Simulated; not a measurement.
# By hand: reaction energy

Consider the reaction energy. Reaction: FeO (rock salt) + H2 (gas) → Fe (bcc) + H2O (gas). Negative: the products are lower in energy.

FeO (rock salt, Fm-3m), 2 atoms in the cell; metallic (partly filled levels) with PBE; spin state with PBE: net moment 4.0 μB a cell. Conventional cell: a = 4.310 Å, b = 4.310 Å, c = 4.310 Å, α = 90.00°, β = 90.00°, γ = 90.00°.

Fe (bcc, Im-3m), 1 atom in the cell; spin state with PBE: net moment 2.2 μB a cell.

The program with PAW potentials; structures come from PBE relaxations, nuclei static, no net charge. The program runs with its PAW set soft_1. Other levels take these structures. The lattices are those relaxed with PBE, so at other levels the solids can be strained, which adds to the spread. A dispersion term (D3(BJ), or D4 for r2SCAN) was computed beside these levels and is taken off wherever the name lacks it. No Hubbard U is applied. No search over spin orders was made beyond those shown. FeO was run ferromagnetic, whereas the real oxide is antiferromagnetic at low temperature, so its energy here may be too high and the reaction energy too negative.

Total energies of the cells in eV, at zero smearing width. They compare only within one column; the weights balance every element.

```json
[
 {"cell": "Fe (bcc)", "atoms": "1", "weight": "+1", "PBE": "-4480.48774", "LDA": "-4419.88738"},
 {"cell": "FeO (rock salt)", "atoms": "2", "weight": "−1", "PBE": "-5047.12009", "LDA": "-4974.16819"},
 {"cell": "H2O (gas)", "atoms": "3", "weight": "+1", "PBE": "-599.22672", "LDA": "-586.16383"},
 {"cell": "H2 (gas)", "atoms": "2", "weight": "−1", "PBE": "-31.74397", "LDA": "-30.95334"}
]
```

PBE: (-4480.48774) − (-5047.12009) + (-599.22672) − (-31.74397) = -0.850 eV.

LDA: (-4419.88738) − (-4974.16819) + (-586.16383) − (-30.95334) = -0.930 eV.

What follows from the PBE value: Per mole of the reaction as written, -0.850 eV × 96.485 = -82.0 kJ.
